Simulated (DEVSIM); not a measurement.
System: Schottky contact on p-type In0.49Ga0.51P, at 300 K.

```
layer (left to right)       material  thickness (μm)  Na (cm⁻³)  τn (s)  τp (s)
---------------------  -------------  --------------  ---------  ------  ------
1                      In0.49Ga0.51P            1.40     9.9e16  8.4e-8  8.4e-8
2                      In0.49Ga0.51P            10.0     8.2e16  8.4e-8  8.4e-8
```

Left contact: Schottky, work function 4.45 eV, emission velocity 2.4e6 cm/s. Right contact: ohmic. Voltage is applied to the left contact. Recombination: SRH at mid-gap, Auger. Mobility is constant in doping.

Constants are typed, rounded textbook-type inputs, not results; the design itself was drawn at random and stands for no fabricated device. Values at 300 K.

```tsv
parameter	In0.49Ga0.51P
gap (eV)	1.89
affinity (eV)	4
permittivity	11.8
Nc (cm⁻³)	9e17
Nv (cm⁻³)	1.3e19
μn (cm²/Vs)	1500
μp (cm²/Vs)	80
Cn (cm⁶/s)	3e-30
Cp (cm⁶/s)	3e-30
```

DEVSIM, 1D drift-diffusion, Boltzmann statistics, complete ionisation; no tunnelling, impact ionisation, image-force lowering or self-heating. Metal contacts follow the ideal Schottky-Mott rule: no Fermi-level pinning, no interface dipoles.

Problem. Give the dark forward current.

Solution. 
```tsv
V (V)	J (A/cm²)
-0.20	-1.8e-14
-0.25	-7.4e-14
-0.35	-2.3e-12
-0.40	-1.5e-11
-0.45	-1.0e-10
-0.55	-4.7e-9
-0.60	-3.2e-8
-0.65	-2.2e-7
-0.75	-1.0e-5
-0.80	-7.1e-5
-0.85	-0.00048
-0.95	-0.022
-1.00	-0.15
-1.05	-0.98
-1.15	-20
-1.20	-46
-1.25	-79
-1.35	-160
-1.40	-200
-1.45	-240
-1.55	-330
-1.60	-370
-1.65	-410
-1.75	-500
-1.80	-550
-1.85	-590
-1.95	-680
-2.00	-730
```
